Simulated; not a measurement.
# Sb2Te3: stacking variants

Consider Sb2Te3 in the Bi2Te3 type structure (space group R-3m, No. 166).

```yaml
crystal:
  lattice:
    - [2.13822, 1.23450, 9.94193]
    - [-2.13822, 1.23450, 9.94193]
    - [0.00000, -2.46900, 9.94193]
  atoms:
    - { symbol: Sb, position: [0.39906, 0.39906, 0.39906] }
    - { symbol: Sb, position: [0.60094, 0.60094, 0.60094] }
    - { symbol: Te, position: [0.00000, 0.00000, 0.00000] }
    - { symbol: Te, position: [0.21016, 0.21016, 0.21016] }
    - { symbol: Te, position: [0.78984, 0.78984, 0.78984] }
```

Each stacking is fully relaxed; a/√3 is a third of the long diagonal of a hexagonal layer's cell, and shifts in brackets are in units of the in-plane vectors.

Level of theory: Kohn–Sham DFT with the PBE-D3(BJ) functional, run with PAW and 420 eV plane waves, without spin-orbit coupling, earlier PAW set.

Notes on the quantities. band gap: uncertain: the edges found look like a band crossing or inverted bands; the base alone; energy relative to the base: σ→0; to 0.01 eV only: unlike meshes or grids.

```csv
case,band gap,energy relative to the base,volume per atom
base,0.09 eV,0.00 eV/atom,31.49 Å³
"one layer a cell, next layer shifted by a/√3 one way, start R-3m",0.44 eV,+0.04 eV/atom,34.55 Å³
"two layers a cell, second turned by 180° and not shifted, start P6_3/mmc",0.39 eV,+0.05 eV/atom,34.69 Å³
"one layer a cell, next layer not shifted, start P-3m1",0.09 eV,+0.01 eV/atom,32.24 Å³
"two layers a cell, second turned by 180° and shifted by a/√3 one way, start P6_3mc",0.14 eV,+0.01 eV/atom,31.82 Å³
"two layers a cell, second shifted by a/√3 one way, start P-3m1",0.24 eV,+0.02 eV/atom,33.06 Å³
```

With Sb and Te present, leaving out spin-orbit coupling can change the band edges. Stability against distortions was not tested. A zero or small gap of Sb2Te3 can be the functional's error rather than a property of the material.
